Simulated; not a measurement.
Structure of liquid or glassy (it is in mid-quench) Si₂₄O₄₉Mg (periodic cell): The frame is taken from the quench, at a set temperature of 2537 K (mean kinetic temperature of the ramp that ends there 2883 K), run with the CHGNet potential and a short-range wall. O atoms were pushed apart under 1.9 Å during the dynamics, to hinder bonds among them. The volume is set by the preparation, not predicted. It is a model cell: composition and starting density were chosen by hand, and all elements were melted together. The stretch lasted under a few ps.

```xyz
74
Lattice="10.3563 0.0000 0.0000 0.0000 10.3563 0.0000 0.0000 0.0000 10.3563" Properties=species:S:1:pos:R:3 pbc="T T T"
Si     8.9572     2.9750     0.0349
Si     2.7948     0.6352     1.1520
Si     5.9359     8.0757     5.0947
Si     8.7613    10.3300     9.2521
Si     1.9129     3.1206     9.8831
Si     5.2513     6.1316     9.3726
Si     2.8023     6.0700     9.5490
Si     3.6340     6.4993     1.5943
Si     1.0180     5.3464     3.1752
Si     3.7054     2.3808     7.5551
Si     6.5620     6.8019     2.7434
Si     8.6777     8.6895     1.5382
Si     7.8889     5.0192     8.4902
Si     0.0873     6.3566     7.6751
Si     4.0342     9.5413     3.3573
Si     1.2163     8.0631     2.9549
Si     0.7892     9.4179     7.2903
Si     0.0344     0.4448     2.5406
Si     2.3856     0.4806     5.4152
Si     9.3676     4.4134     5.7431
Si     8.7343     4.7130     2.3842
Si     0.3670     2.5370     4.4861
Si     6.2726     8.6035     7.9841
Si     3.6216    10.3395     8.7640
O      4.5519     7.0099     5.6967
O      0.0472     5.2727     6.4941
O      1.8859     1.9233     4.8476
O      6.8772     7.9817     6.5427
O      7.9928     4.1554     9.8106
O      8.8989     3.2710     1.8170
O      1.8589     4.7500    10.1932
O      9.0622     5.0792     4.3267
O     10.3489     7.8703     1.7508
O      1.2286     4.1810     4.2441
O      8.5632     1.5781     9.8358
O      8.9326     9.4737     0.2612
O      9.5630     2.6715     5.4874
O      5.4218     9.1582     4.0904
O      0.4279     2.5127     9.7537
O      6.0604     5.2039     8.3023
O      0.3393     7.8964     7.1603
O      1.0305     0.4795     1.5113
O      4.0752     6.3654     8.3878
O      2.9866     7.3323     0.2034
O      4.3856     5.5107     0.2627
O      2.2700     9.6224     8.0434
O      6.4296     7.5021     9.4068
O      1.4633     6.2469     8.4543
O      5.0898     6.8579     2.2309
O      1.0638     9.7032     3.7876
O      2.8952     8.4270     2.7187
O      8.8839     6.2295     8.4676
O      3.0430     1.0525     6.8593
O      7.3720     7.9257     1.8685
O      2.8961     9.7366     0.1400
O      7.2196     9.7336     8.4777
O      0.0218     1.8357     3.0768
O      0.7975     6.9394     4.1161
O      3.3114     9.6475     4.7540
O      4.0470     0.4529     2.2905
O      9.9195     9.9873     8.3826
O      2.5915     3.2744     8.5082
O      6.7047     6.9862     4.3206
O      8.9421    10.2069     2.3405
O      4.5866     1.4787     8.7195
O      2.9241     2.3486     0.9411
O      4.1919     3.3871     6.5796
O      2.5690     5.5242     2.3130
O      0.5969     0.1132     6.1978
O      4.6468     8.9829     8.2809
O      8.2178     4.2251     6.8888
O      7.2787     5.4753     2.4682
O     10.0316     5.5255     2.1398
Mg     4.2425     5.1281     6.7182
```

Computed with PBE, scalar-relativistic without spin-orbit coupling (plane waves to 420 eV, PAW). Sampling: the zone centre alone; Fermi-Dirac width 0.1 eV; no spin polarisation.

Problem. What static pressure (without the ions' kinetic part) does the frame have on this sampling and cutoff?

Solution. 0.81 GPa

Problem. What forces act on the atoms?

Solution. 
```
atom     Fx     Fy     Fz
----  -----  -----  -----
Si1    3.52  -0.98   1.25
Si2   -2.07   2.12   0.80
Si3   -4.77  -5.52   7.29
Si4   -5.50  -0.07   1.62
Si5    0.05   1.58   5.17
Si6    5.91   2.79   0.15
Si7   -4.55  -1.24  -1.99
Si8   -0.11   1.16  -1.83
Si9    0.45   3.61   0.79
Si10  -1.94  -2.59   3.50
Si11   0.79   2.05   0.95
Si12   5.44   1.60   3.02
Si13  -3.38  -1.05  -6.42
Si14   0.15   2.07   0.56
Si15  -1.55  -0.18  -1.15
Si16  -2.16   4.35   2.42
Si17  -0.40  -0.34   5.15
Si18  -2.82  -6.80   6.84
Si19  -3.95  -0.23   1.56
Si20  -3.63  -2.77  -0.27
Si21  -2.21   2.28   5.63
Si22   6.01   0.26  -2.24
Si23  -1.53  -1.77   2.23
Si24   0.34  -4.47  -0.59
O25    1.91   1.30  -0.97
O26    2.86   1.47   1.18
O27   -0.38  -0.35  -0.60
O28   -1.40   2.29   0.00
O29    1.00  -1.16   1.54
O30   -0.97  -2.02  -4.29
O31    1.36   0.20   1.06
O32   -1.26  -1.43  -2.44
O33   -0.46   1.99   0.90
O34   -1.51  -2.21  -0.65
O35   -1.72  -2.74  -0.88
O36   -0.79   0.10  -4.99
O37   -0.95   2.27   1.60
O38    1.45   1.98  -2.61
O39   -2.97   1.56   1.54
O40    4.22  -1.85   0.73
O41   -1.12  -0.81  -0.96
O42    9.27  -0.14  -8.32
O43   -5.21  -0.53  -1.14
O44   -0.52  -0.52   2.62
O45    0.83  -1.22   0.91
O46   -1.22  -0.64   0.55
O47   -2.41  -2.09  -0.83
O48    1.64  -0.19   1.12
O49   -2.61   0.23  -0.43
O50   -2.67  -0.88  -3.19
O51    0.55  -2.54  -1.61
O52    2.93   1.57  -0.16
O53    0.99   0.17  -1.27
O54   -0.74  -0.25   0.25
O55    2.30   3.16  -3.01
O56    3.98   3.63   1.78
O57   -0.91   6.01   3.70
O58    2.12  -2.09  -3.02
O59   -1.92   3.27   3.63
O60   -0.62  -1.17   0.94
O61    3.76  -0.53  -2.79
O62    2.67  -2.05  -3.91
O63    2.72  -1.46  -2.54
O64   -1.71  -1.71   1.75
O65   -2.21  -1.53  -0.13
O66   -1.93  -1.39  -2.97
O67    2.19   1.02  -3.05
O68   -1.70   0.34   1.52
O69    3.02   1.70  -3.78
O70    0.63   2.47  -0.21
O71   -1.81   0.92   3.24
O72    2.57  -4.65  -2.31
O73    3.53  -0.19  -0.96
Mg74   1.12   4.84  -1.01
```
(forces in eV/Å)
